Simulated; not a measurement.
A self-consistent single point of RbNa₂NiO₂ (I4/mmm, 6 atoms in the cell) with the unnamed code.

Level of theory: PBEsol, PAW files made with PBE (plane waves; the unnamed code).

```
CELL_PARAMETERS angstrom
     -2.34685     2.34685     4.90383
      2.34685    -2.34685     4.90383
      2.34685     2.34685    -4.90383
ATOMIC_POSITIONS crystal
  Rb 0.00000 0.00000 0.00000
  Na 0.25000 0.75000 0.50000
  Na 0.75000 0.25000 0.50000
  Ni 0.50000 0.50000 0.00000
  O  0.68288 0.68288 0.00000
  O  0.31712 0.31712 0.00000
```
Moments meant for the start (each program seeds them in its own way; μB, in the order of the atoms Rb Na Na Ni O O): 0.0 0.0 0.0 2.0 0.0 0.0.

Reference input (self-consistent single point, DFT, LDA (PW92), plane waves, PAW files made with PBE): basis.ecutwfc = 420 eV; kpoints.mp_grid.grid = 5 5 5; hamiltonian.xc = lda; hamiltonian.pseudopotentials = {kind: paw} (an earlier, softer set of the program's PAW files); magnetization.spin_polarized = true; scf.occupations.method = fermi_dirac; scf.occupations.width = 0.1 eV. This run's input differs from it in these lines:

Unnamed-code input:
```diff
@@ -17,3 +17,3 @@
 hamiltonian:
-  xc: lda
+  xc: pbesol
   pseudopotentials: { paw: { folder: ./paw }, kind: paw }
```

Output (repeated stretches shortened):

```
SCF iter   1: F=—  HF=-13097.742613 eV  |F-HF|=—  |Δ(HF+E_count)|=         —  Δρ=9.83e-2 (↑6.34e-2 ↓9.83e-2)  dr2=1.52e1  dr2_m=2.82e0  M=0.967 μB ∫|m|=1.110 μB  β_m=0.30  ethr=3.10e-3  ⟨swp⟩=6.4  Hψ=5293  notcnv=0
Mixer restart at iter 1: flushing history
all-band conjugate gradients solve this SCF's bands
preconditioner: auto → Kerker (q_TF=auto, 2.453 Å⁻¹)
spin=Collinear: Kerker preconditioning applied to the charge; magnetization (m = ρ↑ − ρ↓) channel mixes plain (no charge-response kernel on spin).
   [... lines left out ...]
SCF iter  13: F=—  HF=-13096.598885 eV  |F-HF|=—  |Δ(HF+E_count)|=   1.55e-7  Δρ=6.52e-6 (↑5.60e-6 ↓6.52e-6)  dr2=1.35e-7  dr2_m=4.19e-9  M=0.999 μB ∫|m|=1.202 μB  β_m=0.91  ethr=2.82e-9  ⟨swp⟩=2.9  Hψ=2232  notcnv=0  defer=50
SCF iter  14: F=-13096.598885 eV  HF=-13096.598885 eV  |F-HF|=3.61e-8  |Δ(HF+E_count)|=   1.15e-8  Δρ=3.26e-6 (↑2.44e-6 ↓3.26e-6)  dr2=4.71e-8  dr2_m=8.06e-10  M=0.999 μB ∫|m|=1.202 μB  ethr=1.75e-10  ⟨swp⟩=8.8  Hψ=5905  notcnv=0
SCF 1 converged in 14 iterations: F = -13096.598885 eV  dr2 = 4.71e-8
Magnetization: 0.9993 μB (28.9997 up, 28.0003 down)
Absolute magnetization: 1.2004 μB (∫|ρ↑−ρ↓|, with the PAW one-centre terms)
Spin contamination: 0.0075 ħ² per cell (⟨S²⟩ above its minimum at these occupations)
Per-site moments (μB) at R_I (Å): [(-0.009662636187470555, 1.2829604047919996), (0.0006921972065295492, 1.005437131720327), (0.0006921972065296084, 1.005437131720327), (0.7344542475073429, 0.739870707708), (0.1215968405508743, 0.7398707077080003), [...]
Free energy (F): -13096.598885 eV
Internal energy: -13096.474461 eV  (E = F + TS)
E sigma→0 (E₀):  -13096.536673 eV
Entropy (-TS):   -0.124424 eV (-20.737 meV/atom)
Fermi energy:    6.330504 eV
--- Forces (eV/Å), atoms counted from 1 ---
  atom   1  Rb     0.00000000     0.00000000     0.00000000
   [... lines left out ...]
  atom   6  O      0.00000000    -0.00000000     0.64820539
--- Stress (GPa, compression-positive) ---
       -2.190624       0.000000       0.000000
        0.000000      -2.190624       0.000000
        0.000000       0.000000      -6.070999
  P = ⅓ Tr σ = -3.4841 GPa (-34.841 kbar)
  The stress holds the Pulay correction. Without it, at fixed plane waves, as pw.x and ABINIT print it: P = -3.6399 GPa
```

The run converged in 14 iterations. Against the reference run the pressure goes from -6.24 to -3.48 GPa, the largest force goes from 0.902 to 0.648 eV/Å and the size of the net moment stays at 0.17 μB/atom.

The starting cell comes from a database of computed structures (which also holds hypothetical and non-ambient phases and stackings), without a prior relaxation at this level. Its lattice was rescaled by a random factor within 2.5 % of one. With one magnetic atom in the cell only a parallel order is possible. With a pressure of about -3 GPa the cell is away from its equilibrium volume at this level. The unnamed code's pressure includes its estimate of the finite-basis (Pulay) stress.
